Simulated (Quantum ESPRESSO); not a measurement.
## Quantum ESPRESSO run on RbFeCl₃ (Pm-3m, 5 atoms in the cell): self-consistent single point

Method of the run: PBEsol, PseudoDojo standard norm-conserving (PBESOL) pseudopotentials (plane waves; Quantum ESPRESSO 7.5).

Input:

```fortran
&control
   calculation = 'scf'
   outdir = './out'
   pseudo_dir = './'
   verbosity = 'high'
   tprnfor = .true.
   tstress = .true.
/
&system
   ibrav = 1
   A = 4.9301200000
   nat = 5
   ntyp = 3
   ecutwfc = 90
   occupations = 'smearing'
   smearing = 'cold'
   degauss = 0.0147
   nspin = 2
   starting_magnetization(2) = 0.250
/
&electrons
   conv_thr = 1.0d-10
   mixing_beta = 0.5
/
ATOMIC_SPECIES
Rb    85.4678  Rb.upf
Fe    55.8450  Fe.upf
Cl    35.4500  Cl.upf
ATOMIC_POSITIONS angstrom
Rb    2.4650600000    2.4650600000    2.4650600000
Fe    0.0000000000    0.0000000000    0.0000000000
Cl    2.4650600000    0.0000000000    0.0000000000
Cl    0.0000000000    2.4650600000    0.0000000000
Cl    0.0000000000    0.0000000000    2.4650600000
K_POINTS automatic
4 4 4  0 0 0
```

Log, with long lists cut:

```
     G-vector sticks info
     --------------------
     sticks:   dense  smooth     PW     G-vecs:    dense   smooth      PW
     Sum        2477    2477    697                93165    93165   13949

     bravais-lattice index     =            1
     lattice parameter (alat)  =       9.3166  a.u.
     unit-cell volume          =     808.6658 (a.u.)^3
     number of atoms/cell      =            5
     number of atomic types    =            3
     number of electrons       =        46.00
     number of Kohn-Sham states=           28
     kinetic-energy cutoff     =      90.0000  Ry
     charge density cutoff     =     360.0000  Ry
     scf convergence threshold =      1.0E-10
     mixing beta               =       0.5000
     number of iterations used =            8  plain     mixing
     Exchange-correlation= PBESOL
                           (   1   4  10   8   0   0   0)

     crystal axes: (cart. coord. in units of alat)
               a(1) = (   1.000000   0.000000   0.000000 )
               a(2) = (   0.000000   1.000000   0.000000 )
               a(3) = (   0.000000   0.000000   1.000000 )

     reciprocal axes: (cart. coord. in units 2 pi/alat)
               b(1) = (  1.000000  0.000000  0.000000 )
               b(2) = (  0.000000  1.000000  0.000000 )
               b(3) = (  0.000000  0.000000  1.000000 )

     ./Rb.upf
     Pseudo is Norm-conserving + core correction, Zval =  9.0
     Using radial grid of 2280 points,  6 beta functions with:

     ./Fe.upf
     Pseudo is Norm-conserving + core correction, Zval = 16.0
     Using radial grid of 1426 points,  6 beta functions with:

     ./Cl.upf
     Pseudo is Norm-conserving + core correction, Zval =  7.0
     Using radial grid of 1028 points,  6 beta functions with:

     atomic species   valence    mass     pseudopotential
     Rb                9.00    85.46780     Rb( 1.00)
     Fe               16.00    55.84500     Fe( 1.00)
   [... lines left out ...]
         3        Cl     tau(   3) = (   0.5000000   0.0000000   0.0000000  )
         4        Cl     tau(   4) = (   0.0000000   0.5000000   0.0000000  )
         5        Cl     tau(   5) = (   0.0000000   0.0000000   0.5000000  )

   Crystallographic axes

     site n.     atom                  positions (cryst. coord.)
         1        Rb     tau(   1) = (  0.5000000  0.5000000  0.5000000  )
         2        Fe     tau(   2) = (  0.0000000  0.0000000  0.0000000  )
         3        Cl     tau(   3) = (  0.5000000  0.0000000  0.0000000  )
         4        Cl     tau(   4) = (  0.0000000  0.5000000  0.0000000  )
         5        Cl     tau(   5) = (  0.0000000  0.0000000  0.5000000  )

     number of k points=    10  Marzari-Vanderbilt smearing, width (Ry)=  0.0147
                       cart. coord. in units 2pi/alat
        k(    1) = (   0.0000000   0.0000000   0.0000000), wk =   0.0156250
        k(    2) = (   0.0000000   0.0000000   0.2500000), wk =   0.0937500
        k(    3) = (   0.0000000   0.0000000  -0.5000000), wk =   0.0468750
   [... 7 lines left out ...]

     Dense  grid:    93165 G-vectors     FFT dimensions: (  60,  60,  60)

     Initial potential from superposition of free atoms

     starting charge      45.9756, renormalised to      46.0000
     Self-consistent Calculation

     iteration #  1     ecut=    90.00 Ry     beta= 0.50
     Davidson diagonalization with overlap

---- Real-time Memory Report at c_bands before calling an iterative solver
           209 MiB given to the printing process from OS
           188 MiB allocation reported by mallinfo(arena+hblkhd)
------------------
     ethr =  1.00E-02,  avg # of iterations =  5.1

     Threshold (ethr) on eigenvalues was too large:
     Diagonalizing with lowered threshold

     Davidson diagonalization with overlap

---- Real-time Memory Report at c_bands before calling an iterative solver
           233 MiB given to the printing process from OS
           197 MiB allocation reported by mallinfo(arena+hblkhd)
------------------
     ethr =  2.25E-04,  avg # of iterations =  3.9

     total energy              =    -403.09412669 Ry
     estimated scf accuracy    <       0.09531551 Ry

     total magnetization       =     4.00 Bohr mag/cell
     absolute magnetization    =     4.00 Bohr mag/cell

   [... lines left out ...]
           291 MiB allocation reported by mallinfo(arena+hblkhd)
------------------
     ethr =  1.40E-12,  avg # of iterations =  4.3

     total energy              =    -403.11337330 Ry
     estimated scf accuracy    <          1.2E-10 Ry

     total magnetization       =     4.00 Bohr mag/cell
     absolute magnetization    =     4.01 Bohr mag/cell

     iteration # 11     ecut=    90.00 Ry     beta= 0.50
     Davidson diagonalization with overlap

---- Real-time Memory Report at c_bands before calling an iterative solver
           311 MiB given to the printing process from OS
           291 MiB allocation reported by mallinfo(arena+hblkhd)
------------------
     ethr =  2.53E-13,  avg # of iterations =  3.0

     Magnetic moment per site  (integrated on atomic sphere of radius R)
     atom   1 (R=0.292)  charge=  7.7938  magn=  0.0009
     atom   2 (R=0.206)  charge= 14.0653  magn=  3.4899
     atom   3 (R=0.206)  charge=  5.4105  magn=  0.0996
     atom   4 (R=0.206)  charge=  5.4105  magn=  0.0996
     atom   5 (R=0.206)  charge=  5.4105  magn=  0.0996
     End of self-consistent calculation

 ------ SPIN UP ------------

          k = 0.0000 0.0000 0.0000 ( 11633 PWs)   bands (ev):

   -83.5060 -49.7914 -49.7914 -49.7914 -20.3087 -10.1383  -9.2391  -9.2391
    -4.4542  -4.4542  -4.4542   0.6767   0.6767   0.6767   2.3616   2.3616
     2.3616   2.3840   2.3840   2.8982   2.8982   2.8982   3.2908   3.2908
     3.2908   7.4810   9.4883  10.4706

     occupation numbers
     1.0000   1.0000   1.0000   1.0000   1.0000   1.0000   1.0000   1.0000
     1.0000   1.0000   1.0000   1.0000   1.0000   1.0000   1.0000   1.0000
     1.0000   1.0000   1.0000   1.0000   1.0000   1.0000   1.0000   1.0000
     1.0000   0.0000   0.0000   0.0000

          k = 0.0000 0.0000 0.2500 ( 11632 PWs)   bands (ev):

   -83.5060 -49.7914 -49.7914 -49.7914 -20.3071 -10.0389  -9.3347  -9.2340
    -4.4398  -4.4398  -4.4147   0.1848   0.7490   0.7490   1.9730   1.9730
     2.2579   2.3644   2.3846   2.7547   3.0436   3.0436   3.3851   3.3851
     3.4058   8.5665  10.3003  11.0268

     occupation numbers
     1.0000   1.0000   1.0000   1.0000   1.0000   1.0000   1.0000   1.0000
     1.0000   1.0000   1.0000   1.0000   1.0000   1.0000   1.0000   1.0000
     1.0000   1.0000   1.0000   1.0000   1.0000   1.0000   1.0000   1.0000
     1.0000   0.0000   0.0000   0.0000

   [... 8 blocks of this kind left out ...]

 ------ SPIN DOWN ----------

          k = 0.0000 0.0000 0.0000 ( 11633 PWs)   bands (ev):

   -79.8160 -45.9440 -45.9440 -45.9440 -20.3079  -9.9911  -9.0830  -9.0830
    -4.4523  -4.4523  -4.4523   0.8537   0.8537   0.8537   3.0027   3.0027
     3.0027   3.4164   3.4164   3.4164   5.5044   5.5044   5.5044   6.2585
     6.2585   8.3328   9.5410  10.5032

     occupation numbers
     1.0000   1.0000   1.0000   1.0000   1.0000   1.0000   1.0000   1.0000
     1.0000   1.0000   1.0000   1.0000   1.0000   1.0000   1.0000   1.0000
     1.0000   1.0000   1.0000   1.0000   1.0188   1.0188   1.0188   0.0047
     0.0047   0.0000   0.0000   0.0000

          k = 0.0000 0.0000 0.2500 ( 11632 PWs)   bands (ev):

   -79.8160 -45.9441 -45.9440 -45.9440 -20.3063  -9.8930  -9.1877  -9.0777
   [... lines left out ...]
     0.0000   0.0000   0.0000   0.0000

   [... 8 blocks of this kind left out ...]

     the Fermi energy is     5.9666 ev

!    total energy              =    -403.11337330 Ry
     estimated scf accuracy    <          1.7E-11 Ry
     smearing contrib. (-TS)   =      -0.00274005 Ry
     internal energy E=F+TS    =    -403.11063325 Ry

     The total energy is F=E-TS. E is the sum of the following terms:
     one-electron contribution =    -243.55947842 Ry
     hartree contribution      =     137.57701396 Ry
     xc contribution           =     -76.00289772 Ry
     ewald contribution        =    -221.12527106 Ry

     total magnetization       =     4.00 Bohr mag/cell
     absolute magnetization    =     4.01 Bohr mag/cell

     convergence has been achieved in  11 iterations

     Forces acting on atoms (cartesian axes, Ry/au):

     atom    1 type  1   force =     0.00000000    0.00000000    0.00000000
   [... zero for the other atoms too ...]

     Total force =     0.000000     Total SCF correction =     0.000000

          total   stress  (Ry/bohr**3)                   (kbar)     P=      -13.16
  -0.00008947   0.00000000   0.00000000          -13.16        0.00        0.00
   0.00000000  -0.00008947   0.00000000            0.00      -13.16        0.00
   0.00000000   0.00000000  -0.00008947            0.00        0.00      -13.16

   JOB DONE.
```

The run converged in 11 iterations.

The cell is an ideal cubic perovskite from a database of computed structures, not the known ambient phase of RbFeCl₃, which is hexagonal with chains of face-sharing octahedra. It was not relaxed at this level. The cubic symmetry and the lack of a Hubbard U leave the spin-down Fe t2g bands partly filled, so the run gives a half-metal; this says nothing about the gap of the real compound. With one magnetic atom in the cell only a parallel order is possible.

Cost on one core of a shared machine: roughly 3 min.
